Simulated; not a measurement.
## BN under a change: uniaxial stress, 2 GPa tension along z

Base system: BN in the zinc blende structure (space group F-43m, No. 216; a = 3.606 Å). Axes: x, y, z lie along the cube axes.

One thing is altered: uniaxial stress, 2 GPa tension along z; all other stress components relax to zero.

The values are results of PBEsol, scalar-relativistic without spin-orbit coupling, not measurements. k-mesh 16×16×16 (Γ-centred); smearing 0.05 eV (Fermi–Dirac).

```tsv
quantity	base	changed	shift
volume per atom	5.86 Å³	5.87 Å³	+0.01 Å³
shortest interatomic distance	1.561 Å	1.562 Å	+0.001 Å
energy relative to the base (free energy F)	0 meV/atom	+0.1 meV/atom	+0.1 meV/atom
band gap	4.30 eV	4.27 eV	-0.03 eV
gap character	–	indirect, Γ → X	–
smallest direct gap	8.81 eV	8.78 eV	-0.03 eV
electron mass	0.89 mₑ along k, 0.29 mₑ across (at X)	0.89 mₑ along k, 0.29 mₑ across (at X)	–
valence-band top at Γ (three highest levels, from the VBM)	0.00, 0.00, 0.00 eV	0.00, 0.00, -0.03 eV	–
valley order (the lowest conduction-band minima on the path, energy above the VBM, named in the base's zone)	X along ⟨100⟩ 4.30 eV	X along [010] 4.27 eV; X along [001] 4.32 eV	–
strain response (xx, yy, zz)	–	(−0.05, −0.05, +0.28) %	–
secant Young's modulus along z	–	720 GPa	–
mean lateral Poisson ratio	–	0.19	–
```

Masses are band curvatures over ±0.01 Å⁻¹ around the edge. Along k means along the line from Γ to the band edge. Beyond what the load breaks, stability against distortions was not tested. Labels are those of the standard path for the cell's own space group.
